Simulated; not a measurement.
```
MoN
1.0
    3.10598     0.00000     0.00000
    0.00000     3.10598     0.00000
    1.55299    -1.55299     2.14968
N Mo
1 1
Direct
  0.00000   0.00000   0.00000
  0.50000   0.50000   0.00000
```

No spin polarisation.

Method: DFT with PBE, PAW potentials and a 420 eV plane-wave cutoff, without spin-orbit coupling. Settings: 23×23×23 k-points, 0.1 eV Fermi–Dirac smearing.

Problem. Estimate the band gap.

Solution. Zero.

Problem. Predict the pressure (mean of the normal stresses, compression positive).

Solution. -4.9 GPa.

The cells carry an imposed strain or load. Stability against distortions was not tested. All final runs are without spin polarisation. The cell was made from MoN in the rock salt structure (space group Fm-3m, No. 225; a model cell, its experimental status unchecked) by this change: biaxial strain +1.28 %, plane normal [001], relaxed out of plane.
